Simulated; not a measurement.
System: interstitial H in LaNbO4 (I4_1/a) (charge state +1). All values below come from PBE, PAW (plane waves to 420 eV).

The host is the tetragonal high-temperature phase; at room temperature LaNbO4 is monoclinic. 96-site cell held at the relaxed tetragonal PBE lattice, the Γ point alone, smearing 0.01 eV, spin-restricted, no finite-size correction. No zero-point or tunnelling terms. Spin-orbit coupling is left out. The charge state is imposed; whether it is stable for some Fermi level was not computed. Sites that were not tried may lie lower.

Barriers: single points on a 2×2×2 k-point mesh shifted by half a step at the bands' geometries.

The step: several atoms move together, H the farthest; the atom moves 2.13 Å along (-0.13, -0.05, 0.17) of the unit cell; the moving atom starts with neighbours O at 1.00, O at 1.80 Å and ends with O at 0.98, O at 2.11 Å.

Task: Predict the migration barrier of this step from PBE, PAW.

Result: 0.43 eV forward and 0.38 eV backward. At the saddle the moving atom has neighbours O at 1.22, O at 1.24 Å. The saddle point's order was not checked.
